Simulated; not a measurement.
B on the Si site + 1 H (4H silicon carbide host)

Calculation: PBE, PAW (plane waves to 420 eV). Details: 96-site cell; 2×2×2 shifted k-points; start: the Si(h) site; H at the bond centre; finite-size errors of tenths of an eV; flagged in the runs: a host whose relaxation on this sampling wasn't shown to rest.

Neighbours after relaxation, in Å: of the B atom: H 1.57, C 1.65, C 1.65, C 1.66, C 2.66, Si 2.70, Si 2.70; of the H atom: C 1.10, B 1.57.

Formation energies E_f are those of the neutral cell. Chemical conditions: C-rich (Δμ(Si) = -0.41 eV, Δμ(B) = -0.13 eV, Δμ(H) = -0.32 eV, bounded by B4C (Cm), CH4 molecule; only phases computed here count, gases as isolated molecules at 0 K); Si-rich (Δμ(Si) = 0.00 eV, Δμ(B) = -0.023 eV, Δμ(H) = -0.22 eV, bounded by B4C (Cm), CH4 molecule; only phases computed here count, gases as isolated molecules at 0 K). Reference phases: B: alpha boron, H: H2 molecule in a box, Si: silicon.

| charge | moment (μB) | largest move off a lattice site (Å) | E_f, C-rich (eV) | E_f, Si-rich (eV) |
|---|---|---|---|---|
| 0 | not spin-polarised | 0.52 | 1.66 | 1.86 |

No other site or start that was run ended lower by more than 0.1 eV.

Flagged in the runs: a host whose relaxation on this sampling wasn't shown to rest.
